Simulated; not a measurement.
Results of LDA (PAW) for NbRu (Cmmm, No. 65; start mp-1220325).

Input:

Input:
```yaml
crystal:
  lattice:
    - [2.247301555, -1.5980252892, 0.0038227043]
    - [2.247301555, 1.5980252892, 0.0038227043]
    - [-0.0070244702, 0.0, 4.1293595361]
  atoms:
    - { symbol: Nb, position: [0.0, 0.0, 0.0] }
    - { symbol: Ru, position: [0.5, 0.5, 0.5] }
basis:
  ecutwfc: 520
  ecutrho_ratio: 4
  xc_grid: 2
kpoints:
  mp_grid: { grid: [20, 20, 14] }
hamiltonian:
  xc: lda
  dispersion: none
  pseudopotentials: { paw: { folder: ./paw }, kind: paw }
scf:
  occupations: { method: fermi_dirac, width: 0.05 }
output:
  forces: true
  stress: true
  eigenvalues: true
relax:
  f_tol: 0.004
  escape_saddle: false
  max_steps: 80
  cell: { stress_tol: 0.02, fix: [volume] }
```

From the output:

```
WARN crystal.lattice misses the space group found at crystal.symmetry.tolerance 1.0e-5 in a digit that the deck types, which is why this is a warning …
Relaxation: its limit of steps is 80 (relax.max_steps)
Crystal: 2 atoms, lattice volume = 29.659 Å³
Basis set: ecut = 520 eV, 803 PW (Γ), exchange–correlation on 48×48×64 points (8 copies of the dense FFT grid, shifted against one another)
Bands: 19, of which v1, the nominal top of the filled ones, is band 15 counted from 1 (14 counted from 0)
Symmetry: 8 space group operations
Space group: Cmmm (ITA 65), of the structure as read, at distance tolerance 3.1e-5 Å
k-points: 888 of 5600
Initial density: superposition of atomic densities (chi_scale 0.1, normalization cell, long waves kept (reshape's long-wave potential 0.00 eV rms))
Functional: x = slater, c = lda
SCF iter   1: F=—  HF=-10204.562428 eV  |F-HF|=—  |Δ(HF+E_count)|=         —  Δρ=2.22e-1  dr2=2.68e1
SCF iter   2: F=—  HF=-10202.666737 eV  |F-HF|=—  |Δ(HF+E_count)|=    1.90e0  Δρ=1.55e-1  dr2=1.50e1
  ...
SCF 1 converged in 9 iterations: F = -10201.054119 eV  dr2 = 5.27e-8
Crystal: 2 atoms, lattice volume = 29.659 Å³
Basis set: ecut = 520 eV, 811 PW (Γ), exchange–correlation on 48×48×64 points (8 copies of the dense FFT grid, shifted against one another)
Initial density: handed on by an earlier stage of this run
SCF 2 converged in 6 iterations: F = -10201.054358 eV  dr2 = 8.71e-10
Crystal: 2 atoms, lattice volume = 29.659 Å³
SCF 3 converged in 6 iterations: F = -10201.054434 eV  dr2 = 2.08e-10
Crystal: 2 atoms, lattice volume = 29.659 Å³
SCF 4 converged in 6 iterations: F = -10201.054445 eV  dr2 = 6.24e-11
Crystal: 2 atoms, lattice volume = 29.659 Å³
SCF iter   8: F=-10201.054445 eV  HF=-10201.054445 eV  |F-HF|=0.00e0  |Δ(HF+E_count)|=  1.82e-12  Δρ=4.30e-10  dr2=4.07e-17
SCF iter   9: F=-10201.054445 eV  HF=-10201.054445 eV  |F-HF|=1.82e-12  |Δ(HF+E_count)|=  1.82e-12  Δρ=9.85e-11  dr2=1.43e-18
SCF 5 converged in 9 iterations: F = -10201.054445 eV  dr2 = 1.43e-18
SCF converged after 9 iterations
Free energy (F): -10201.054445 eV
Internal energy: -10201.035289 eV  (E = F + TS)
E sigma→0 (E₀):  -10201.044867 eV
Fermi energy:    21.710112 eV
--- Forces (eV/Å), atoms counted from 1 ---
  atom   1  Nb     0.00000000     0.00000000     0.00000000
  atom   2  Ru    -0.00000000     0.00000000     0.00000000
--- Stress (GPa, compression-positive) ---
        5.359159       0.000000       0.000000
        0.000000       5.367616       0.000000
        0.000000       0.000000       5.359145
  P = ⅓ Tr σ = 5.3620 GPa (53.620 kbar)
```

The cell is one volume of an energy–volume scan, off the minimum.

The PAW data were made under PBE.

Note: the run has no spin polarisation, so it can have missed a magnetic state. Note: the relaxation could not lower the start's symmetry, so the cell can be a saddle point above a distorted one.

Cost on a shared machine: about 100 core-seconds (a rough figure).

A start named mp-… is a Materials Project structure, which can be a computed phase never made.
